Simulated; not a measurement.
## PBE against r2SCAN: Ir, strain tensor (xx, yy, zz, yz, xz, xy) = (+1.00, −0.75, −0.02, +0.65, +0.22, −0.25) %

The parent structure is Ir in the fcc (Cu type) structure (space group Fm-3m, No. 225; a = 3.871 Å; relaxed with 0.1 eV smearing). Axes: x, y, z lie along the cube axes.

(Cell as relaxed with PBE.)

Levels (PAW, earlier PAW set): PBE (420 eV, spin-orbit coupling left out); r2SCAN (500 eV, scalar-relativistic without spin-orbit coupling).

Each level relaxes its own structure.

| base | PBE | r2SCAN |
|---|---|---|
| volume per atom | 14.50 Å³ | 14.22 Å³ |
| lattice parameter a | 3.871 Å | 3.846 Å |
| band gap | zero | zero |

Perturbation: strain tensor (xx, yy, zz, yz, xz, xy) = (+1.00, −0.75, −0.02, +0.65, +0.22, −0.25) %, atoms relaxed at fixed cell.

```csv
quantity,PBE,r2SCAN
energy relative to the base (free energy F),+5.1 meV/atom,…
"stress (xx, yy, zz, yz, xz, xy; compression positive)","(-3.9, 2.3, -0.2, -3.5, -1.1, 1.2) GPa",…
shortest interatomic distance,2.709 Å,…
```

**Question.** Predict the r2SCAN column.

**Answer.** 
- energy relative to the base (free energy F), r2SCAN: +5.4 meV/atom
- stress (xx, yy, zz, yz, xz, xy; compression positive), r2SCAN: (-4.3, 2.5, -0.2, -3.8, -1.2, 1.3) GPa
- shortest interatomic distance, r2SCAN: 2.691 Å

PBE's energy relative to the base lies 0.3 meV/atom below r2SCAN's; PBE's shortest interatomic distance lies 0.018 Å above r2SCAN's (0.7 %). Neither level is exact; r2SCAN is the comparison here, not a measurement.

Stability against distortions was not tested. All final runs are without spin polarisation.
